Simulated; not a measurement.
## A self-consistent single point of the (110) slab of SnTe (cut from a parent of space group no. 225; 16 atoms in the cell) with the program

Level of theory: LDA (PW92), PAW files made with PBE (plane waves).

The input file:

Input:
```yaml
crystal:
  lattice:
    - [6.35187800, 0.00000000, 0.00000000]
    - [0.00000000, 8.98291200, 0.00000000]
    - [0.00000000, 0.00000000, 20.75810000]
  atoms:
    - { symbol: Sn, position: [0.00000000, 0.62500000, 0.44573900] }
    - { symbol: Sn, position: [0.50000000, 0.37500000, 0.33721800] }
    - { symbol: Sn, position: [0.50000000, 0.87500000, 0.33721800] }
    - { symbol: Sn, position: [0.00000000, 0.12500000, 0.44573900] }
    - { symbol: Sn, position: [0.00000000, 0.12500000, 0.66278200] }
    - { symbol: Sn, position: [0.50000000, 0.87500000, 0.55426100] }
    - { symbol: Sn, position: [0.50000000, 0.37500000, 0.55426100] }
    - { symbol: Sn, position: [0.00000000, 0.62500000, 0.66278200] }
    - { symbol: Te, position: [0.00000000, 0.87500000, 0.33721800] }
    - { symbol: Te, position: [0.50000000, 0.12500000, 0.44573900] }
    - { symbol: Te, position: [0.50000000, 0.62500000, 0.44573900] }
    - { symbol: Te, position: [0.00000000, 0.37500000, 0.33721800] }
    - { symbol: Te, position: [0.00000000, 0.37500000, 0.55426100] }
    - { symbol: Te, position: [0.50000000, 0.62500000, 0.66278200] }
    - { symbol: Te, position: [0.50000000, 0.12500000, 0.66278200] }
    - { symbol: Te, position: [0.00000000, 0.87500000, 0.55426100] }
kpoints:
  mp_grid:
    grid: [3, 2, 1]
hamiltonian:
  xc: lda
  pseudopotentials:
    paw: { folder: ./paw }
    kind: paw
efield:
  axis: 3
  dipole_correction: true
scf:
  occupations:
    method: fermi_dirac
    width: 0.05
output:
  forces: true
  eigenvalues: true
```

The program printed (abridged):

```
WARN basis.ecutwfc = 420 eV, the default
WARN dft: RAYON_NUM_THREADS=1 ignored (pool sized by the plan → 1); use --threads N
Pseudopotentials: kind: paw
Pseudopotential: Sn, paw, valence charge 14
Pseudopotential: Te, paw, valence charge 16
Crystal: 16 atoms, lattice volume = 1184.423 Å³
Basis set: ecut = 420 eV, 23155 PW (Γ)
Bands: 144, of which v1, the nominal top of the filled ones, is band 120 counted from 1 (119 counted from 0)
Symmetry: 8 space group operations
k-points: 4 of 6
PAW frozen core: Sn, regenerated for the run's functional, and the local potential with it
PAW frozen core: Te, regenerated for the run's functional, and the local potential with it
Initial density: superposition of atomic densities (neutral atoms: chi_scale 0, normalization atom)
Initial wavefunctions: pseudopotential atomic-orbital guess
Eigensolver: davidson
Functional: x = slater, c = lda
iter 1 solved again at ethr=2.32e-3 eV; its pass at ethr=3.10e-3 eV (dr2=5.57e0 eV) is discarded
SCF iter   1: F=—  HF=-101656.890808 eV  |F-HF|=—  |Δ(HF+E_count)|=         —  Δρ=1.17e-2  dr2=5.54e0  ethr=2.32e-3  p=0.000 e·Å  D=9.89e-14 V/Å  ΔV_dip=-0.00 eV  dr2_dipole=2.51e-11  V_vac-E_F(+/−)=5.16/5.16 eV  ⟨swp⟩=2.2  Hψ=3231  notcnv=0
all-band conjugate gradients solve this SCF's bands
efield: sawtooth ramp at fractional position 0.9500 (placed from the atoms, in the widest stretch of the axis that holds none …
preconditioner: auto → Resta (q_TF=auto, 2.091 Å⁻¹)
SCF iter   2: F=—  HF=-101655.433992 eV  |F-HF|=—  |Δ(HF+E_count)|=    1.46e0  Δρ=4.64e-3  dr2=3.72e-1  ethr=2.31e-3  p=0.000 e·Å  D=1.87e-6 V/Å  ΔV_dip=-0.00 eV  dr2_dipole=4.91e-8  V_vac-E_F(+/−)=4.76/4.76 eV  ⟨swp⟩=3.8  Hψ=895  notcnv=0
SCF iter   3: F=—  HF=-101655.357676 eV  |F-HF|=—  |Δ(HF+E_count)|=   7.63e-2  Δρ=2.10e-3  dr2=8.99e-2  ethr=1.55e-4  p=0.000 e·Å  D=3.30e-5 V/Å  ΔV_dip=-0.00 eV  dr2_dipole=1.51e-6  V_vac-E_F(+/−)=4.65/4.65 eV  ⟨swp⟩=2.2  Hψ=809  notcnv=0  defer=52
SCF iter   4: F=—  HF=-101655.356592 eV  |F-HF|=—  |Δ(HF+E_count)|=   1.08e-3  Δρ=9.09e-4  dr2=8.48e-2  ethr=3.75e-5  p=-0.001 e·Å  D=-2.27e-4 V/Å  ΔV_dip=0.00 eV  dr2_dipole=7.03e-5  V_vac-E_F(+/−)=4.42/4.42 eV  ⟨swp⟩=2.0  Hψ=676  notcnv=0  defer=52
SCF iter   5: F=—  HF=-101655.346706 eV  |F-HF|=—  |Δ(HF+E_count)|=   9.89e-3  Δρ=2.87e-4  dr2=2.58e-3  ethr=3.53e-5  p=0.003 e·Å  D=4.00e-4 V/Å  ΔV_dip=-0.01 eV  dr2_dipole=2.22e-4  V_vac-E_F(+/−)=4.46/4.47 eV  ⟨swp⟩=2.0  Hψ=640  notcnv=0  defer=52
SCF iter   6: F=—  HF=-101655.347840 eV  |F-HF|=—  |Δ(HF+E_count)|=   1.13e-3  Δρ=2.03e-4  dr2=1.06e-2  ethr=1.08e-6  p=-0.015 e·Å  D=-2.24e-3 V/Å  ΔV_dip=0.05 eV  dr2_dipole=7.00e-3  V_vac-E_F(+/−)=4.45/4.41 eV  ⟨swp⟩=3.0  Hψ=1040  notcnv=0  defer=52
SCF iter   7: F=—  HF=-101655.347059 eV  |F-HF|=—  |Δ(HF+E_count)|=   7.81e-4  Δρ=8.05e-5  dr2=3.77e-4  ethr=1.08e-6  p=0.002 e·Å  D=3.66e-4 V/Å  ΔV_dip=-0.01 eV  dr2_dipole=1.81e-4  V_vac-E_F(+/−)=4.42/4.43 eV  ⟨swp⟩=2.0  Hψ=597  notcnv=0  defer=52
SCF iter   8: F=—  HF=-101655.347049 eV  |F-HF|=—  |Δ(HF+E_count)|=   1.08e-5  Δρ=2.73e-5  dr2=1.78e-5  ethr=1.57e-7  p=0.000 e·Å  D=3.29e-5 V/Å  ΔV_dip=-0.00 eV  dr2_dipole=1.69e-6  V_vac-E_F(+/−)=4.42/4.42 eV  ⟨swp⟩=2.0  Hψ=621  notcnv=0  defer=52
SCF iter   9: F=—  HF=-101655.347251 eV  |F-HF|=—  |Δ(HF+E_count)|=   2.03e-4  Δρ=7.74e-6  dr2=1.23e-6  ethr=7.41e-9  p=0.000 e·Å  D=3.91e-6 V/Å  ΔV_dip=-0.00 eV  dr2_dipole=3.39e-8  V_vac-E_F(+/−)=4.42/4.42 eV  ⟨swp⟩=2.0  Hψ=731  notcnv=0  defer=52
SCF iter  10: F=—  HF=-101655.347252 eV  |F-HF|=—  |Δ(HF+E_count)|=   3.32e-7  Δρ=2.20e-6  dr2=1.45e-7  ethr=5.12e-10  p=-0.000 e·Å  D=-1.54e-6 V/Å  ΔV_dip=0.00 eV  dr2_dipole=2.16e-10  V_vac-E_F(+/−)=4.42/4.42 eV  ⟨swp⟩=2.0  Hψ=844  notcnv=0  defer=52
SCF iter  11: F=-101655.347252 eV  HF=-101655.347252 eV  |F-HF|=1.45e-8  |Δ(HF+E_count)|=   1.20e-8  Δρ=7.72e-7  dr2=2.40e-8  ethr=4.17e-11  p=0.000 e·Å  D=1.73e-7 V/Å  ΔV_dip=-0.00 eV  dr2_dipole=2.36e-13  V_vac-E_F(+/−)=4.42/4.42 eV  ⟨swp⟩=15.2  [...]
SCF 1 converged in 11 iterations: F = -101655.347252 eV  dr2 = 2.40e-8
SCF converged after 11 iterations
Free energy (F): -101655.347252 eV
Harris-Foulkes:  -101655.347252 eV  (|F-HF|=1.45e-8)
Internal energy: -101655.345912 eV  (E = F + TS)
E sigma→0 (E₀):  -101655.346582 eV
Entropy (-TS):   -0.001339 eV (-0.084 meV/atom)
Fermi energy:    1.288281 eV
Dipole field:    D = 0.000000 V/Å  (p = 0.000003 e·Å, saw-weighted, corrected)
Work function:   Φ+ = 4.4167 eV   Φ− = 4.4167 eV
Levels:          The Fermi level and band energies are counted from a zero that moves with the ramp; work functions are not
--- Per-component energies (eV) ---
  E_band       = -4737.090733
  E_kinetic    = 2711.008320
  E_local      = -126713.205790  (includes V_loc(G=0)·N_el)
  E_nonlocal   = 1766.099638
  E_hartree    = 62363.269076
  E_xc         = -1965.738136
  E_vxc        = -1454.999975  (∫ρ·V_xc dr)
  E_paw        = -69940.939586  (= ΣΔE_a)
  E_vpaw       = -5772.499882  (= ΣTr[D̂ρ^β])
  E_aug_tail   = 0.002822  (compensation charges beyond the density's cutoff)
  E_efield     = 0.000000  (sawtooth field / dipole correction)
  E_vefield    = 0.000000  (∫n·V_field dr)
  E_ewald      = 30115.329478
  E_core_change = 8.828265  (= ΣΔE_core)
  E_smearing   = -0.001339  (= −TS)
  E_closure    = 0.000000  (closes the sum)
  Σ components = -101655.347252   (vs F -101655.347252, Δ=0.00e0)
--- Forces (eV/Å), atoms counted from 1 ---
  atom   1  Sn    -0.00000000     0.00000000    -0.99697619
  atom   2  Sn     0.00000000     0.00000000     1.00694527
  atom   3  Sn     0.00000000     0.00000000     1.00694527
  atom   4  Sn    -0.00000000     0.00000000    -0.99697619
  atom   5  Sn    -0.00000000    -0.00000000    -1.00694281
  atom   6  Sn     0.00000000    -0.00000000     0.99697574
  atom   7  Sn     0.00000000    -0.00000000     0.99697574
  atom   8  Sn    -0.00000000    -0.00000000    -1.00694281
  atom   9  Te     0.00000000     0.00000000     0.64983763
  atom  10  Te    -0.00000000     0.00000000    -0.77853304
  atom  11  Te    -0.00000000     0.00000000    -0.77853304
  atom  12  Te     0.00000000     0.00000000     0.64983763
  atom  13  Te     0.00000000     0.00000000     0.77852915
  atom  14  Te    -0.00000000     0.00000000    -0.64982680
  atom  15  Te    -0.00000000     0.00000000    -0.64982680
  atom  16  Te     0.00000000     0.00000000     0.77852915
  max |Σ_I F_I| component: 1.79e-5 eV/Å
--- Band table (eV) ---
  k-point 0: bands = ["-35.5666", "-35.5666", "-35.5665", "-35.5663", "-35.5626", "-35.5625", "-35.5619", "-35.5619", "-35.5454", "-35.5453", "-35.5453", "-35.5448", "-35.5428", "-35.5425", "-35.5425", "-35.5424", "-35.5423", "-35.5422", "-35.5422", [...]
  k-point 1: bands = ["-35.5666", "-35.5666", "-35.5664", "-35.5664", "-35.5623", "-35.5623", "-35.5622", "-35.5622", "-35.5454", "-35.5454", "-35.5450", "-35.5450", "-35.5427", "-35.5427", "-35.5423", "-35.5423", "-35.5423", "-35.5423", "-35.5422", [...]
  k-point 2: bands = ["-35.5666", "-35.5666", "-35.5664", "-35.5663", "-35.5626", "-35.5625", "-35.5619", "-35.5619", "-35.5453", "-35.5453", "-35.5452", "-35.5450", "-35.5427", "-35.5425", "-35.5425", "-35.5424", "-35.5423", "-35.5422", "-35.5421", [...]
  k-point 3: bands = ["-35.5665", "-35.5665", "-35.5664", "-35.5664", "-35.5623", "-35.5623", "-35.5622", "-35.5622", "-35.5453", "-35.5453", "-35.5451", "-35.5451", "-35.5426", "-35.5426", "-35.5424", "-35.5424", "-35.5422", "-35.5422", "-35.5421", [...]
```

The run converged in 11 iterations.

The starting cell comes from a database of computed structures (which also holds hypothetical and non-ambient phases and stackings), without a prior relaxation at this level. The slab is cut from that crystal, and its faces are unrelaxed. Its lattice was rescaled in the plane by a random factor within 2.5 % of one. Spin-orbit coupling is off. Spin polarisation is off, though cut faces can carry moments; a gap of a slab can lie between surface states. Forces in this geometry exceed 1 eV/Å.

Cost on one core of a shared machine: roughly 40 s.
